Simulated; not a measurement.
Step 2 of the relaxation of Na interstitial in zinc-blende BN, charge +1: positions (Å) and forces (eV/Å). All values below come from PBE, PAW (plane waves to 420 eV). 2×2×2 shifted k-points, no spin polarisation. The relaxation began from host sites, with small random moves. Other starts of this defect can end lower.

```
65
Lattice="7.2497 0.0000 0.0000 0.0000 0.0000 -7.2497 0.0000 7.2497 0.0000" Properties=species:S:1:pos:R:3:forces:R:3 pbc="T T T"
B     -0.0264    -0.0432    -0.0031    0.4019    0.7286    0.4412
B     -0.0368     1.7895    -1.8045   -3.9643    0.1859   -0.1653
B      1.7855     1.8221     0.0352    0.4506   -0.3149    4.7264
B      1.8189    -0.0837    -1.8291   -0.4629   -2.3871    0.6934
N      0.8868     2.7593    -0.8786   -5.3601    4.0903    4.8462
N      0.8856     0.8389    -2.7642   -2.7070   -1.8408   -1.7929
N      2.7177     0.8723    -0.8600    4.8203   -4.7477    4.0893
N      2.7514     2.7350    -2.7286    5.7089    6.4527   -6.7899
B     -0.0119     3.6538     0.0573   -0.4735   -0.1630   -1.0937
B     -0.0262     5.4295    -1.8223    0.2663    0.0551    0.2030
B      1.8165     5.4443    -0.0023   -0.4383   -0.6479    0.4905
B      1.7986     3.6566    -1.8185    0.2304    5.4111    0.1205
N      0.8825     6.3074    -0.8867    0.4825    0.6780   -0.8810
N      0.8952     4.5570    -2.7352    0.2266   -1.0808    0.5960
N      2.7017     4.5491    -0.9008    0.5480   -0.9694   -0.1741
N      2.7123     6.3201    -2.7387    0.6553    0.3552    0.7021
B     -0.0174    -0.0079    -3.6526   -0.3888   -0.9885   -0.0373
B     -0.0241     1.8096    -5.4209    0.1335    0.0890   -0.2281
B      1.7772     1.7956    -3.6532    1.0162    0.0276   -4.4911
B      1.8075     0.0145    -5.4419   -0.0806   -1.0485   -0.0790
N      0.9110     2.7384    -4.5253   -0.3970   -0.9795    0.2094
N      0.9007     0.9036    -6.3269   -0.5258    0.2630   -0.5590
N      2.7153     0.8902    -4.5564   -0.2182    0.3969    1.1483
N      2.7242     2.7267    -6.3014   -0.3520   -0.3170   -1.1220
B      0.0056     3.6219    -3.6222   -0.4816    0.4652   -0.4414
B      0.0102     5.4360    -5.4370   -0.4176   -0.0617    0.0244
B      1.8244     5.4243    -3.6206   -0.5817    0.3534   -0.8197
B      1.8114     3.6251    -5.4179    0.2262    0.3472    0.0325
N      0.8975     6.3310    -4.5519    0.3069    0.4941    0.4766
N      0.9010     4.5223    -6.3124    0.3089    0.2845   -0.6396
N      2.7115     4.5352    -4.5185    0.6692    0.0245   -0.4565
N      2.7152     6.3205    -6.3549   -0.0455    0.3510    0.7942
B      3.6160    -0.0409     0.0537    0.5146    0.6408   -1.0425
B      3.6659     1.8554    -1.8231    4.5107   -1.3028    0.1750
B      5.4408     1.8039     0.0007   -0.4705   -0.1224    0.5034
B      5.4254    -0.0005    -1.8029    0.0480   -0.4790   -0.3656
N      4.5354     2.7065    -0.8973    0.0169    0.4924   -0.0869
N      4.5490     0.9050    -2.7400   -0.8961    0.0495    0.9686
N      6.3186     0.8897    -0.8908    0.8063    0.2601   -0.4553
N      6.3448     2.7039    -2.7364    0.2376    0.1914    0.9388
B      3.6526     3.6187     0.0373   -0.8421    0.1854   -0.5986
B      3.6299     5.4160    -1.8140    0.0398    0.2441   -0.0400
B      5.4186     5.4551    -0.0124    0.5459   -0.6980    0.1002
B      5.4387     3.6462    -1.8121    0.0872   -0.7347   -0.1678
N      4.5354     6.3281    -0.9102   -0.7600    0.5325    0.0963
N      4.5327     4.5093    -2.7254    0.3910    1.0022    0.1932
N      6.3267     4.5424    -0.9344    0.2801   -0.3830    1.1993
N      6.3392     6.3285    -2.7032   -0.1518    0.6078   -0.8033
B      3.6329    -0.0050    -3.6238    0.0273   -0.2949   -0.6105
B      3.6067     1.8078    -5.4240    0.8184    0.0969    0.0959
B      5.4379     1.8019    -3.6242   -0.0318    0.4015   -0.4224
B      5.4223    -0.0065    -5.4543    0.5114   -0.0567    0.6921
N      4.5390     2.7181    -4.5242   -0.1426    0.0846   -0.3520
N      4.5330     0.8923    -6.3143   -0.4633    0.2495   -0.8238
N      6.3261     0.9117    -4.5192    0.3826   -0.4221   -0.5630
N      6.3164     2.7193    -6.3369    0.8978   -0.2243   -0.1933
B      3.6779     3.6761    -3.6531   -1.0663   -1.3647    0.1733
B      3.6411     5.4319    -5.4467   -0.6030   -0.1546    0.2981
B      5.4543     5.4313    -3.6459   -0.2668    0.0153    0.4429
B      5.4440     3.6165    -5.4534   -0.3555    0.2106    0.6074
N      4.5438     6.3235    -4.5428   -0.4082    0.4946    0.2874
N      4.5343     4.5240    -6.3472    0.0612    0.1770   -0.0143
N      6.3367     4.5364    -4.5502    0.4483   -0.5024    0.4960
N      6.3403     6.3336    -6.3465   -0.1964    0.0709   -0.0802
Na     1.8457     1.8546    -1.8030   -3.5284   -4.7748   -0.4709
```

The cell's energy here lies 4.06 eV above the relaxed end, reached after 6 steps.
